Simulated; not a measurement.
H on the unreconstructed (0001) surface of MoP (top plane Mo), one in a 1x1 cell, energies for each (9.1 Å²). Energies are against ½ H2(g), without zero-point or thermal terms; each row is named by its start.

Calculation: PBE (plane waves to 420 eV, PAW).

Question: Which site binds most strongly?
(A) hollow Mo-Mo-Mo
(B) over P at depth 1.4 Å
(C) top Mo

Answer: A, hollow Mo-Mo-Mo. Adsorption energies: hollow Mo-Mo-Mo -0.80 eV; over P at depth 1.4 Å -0.58 eV; top Mo 0.16 eV.
